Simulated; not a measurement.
Faces of bcc Rb in 1x1 cells, as slabs relaxed from ideal cuts; for each face the lowest of the symmetric, stoichiometric cuts and spin starts that were computed. The slabs keep the symmetry of their cuts; real faces may buckle, or reconstruct in larger cells. They are thin, with seven atomic layers (nine for (210)), so small differences in work function between faces may come from the slabs' thickness. No spin-orbit coupling, no Hubbard U.

Method: PBE (plane waves to 420 eV, PAW).

| face | cell area (Å²) | outermost plane spacing of the ideal cut (Å) | γ unrelaxed (J/m²) | γ relaxed (J/m²) | work function, top face (eV) |
|---|---|---|---|---|---|
| (111) | 55.68 | 1.64 | 0.11 | 0.10 | ___ |
| (210) | 71.89 | 1.27 | 0.09 | 0.09 | 2.22 |
| (310) | 50.83 | 1.79 | 0.09 | 0.09 | 2.17 |

### Question
Complete the blanks.

### Answer

- (111), work function, top face (eV): 2.14
